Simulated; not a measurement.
Given:

```
BP
1.0
    0.00000     2.26828     2.26828
    2.26828     0.00000     2.26828
    2.26828     2.26828     0.00000
P B
1 1
Direct
  0.75000   0.75000   0.75000
  0.00000   0.00000   0.00000
```

No spin polarisation.

0.0467 electrons added to each cell, a density of 2.0×10^21 cm⁻³, with a uniform compensating background at fixed cell and a 300 K Fermi–Dirac width.

Level of theory: r2SCAN, PAW, cutoff 500 eV, no spin-orbit coupling. k-mesh 29×29×29 (Γ-centred); smearing 0.0259 eV (Fermi–Dirac).

Predict the Fermi level from band edge and gap character.


- Fermi level relative to the doped band's edge (positive inside the band; to 0.05 eV): +0.40 eV
- Gap character: indirect, Γ → a point along ⟨100⟩, 1.15 Å⁻¹ from Γ

Charged cell with a jellium background: band edges are those of the host's band count, and energies are not comparable with the neutral cell. Semilocal Kohn–Sham gaps tend to fall short of experiment. Relaxations can't break the symmetry they start with, and stability was not tested.
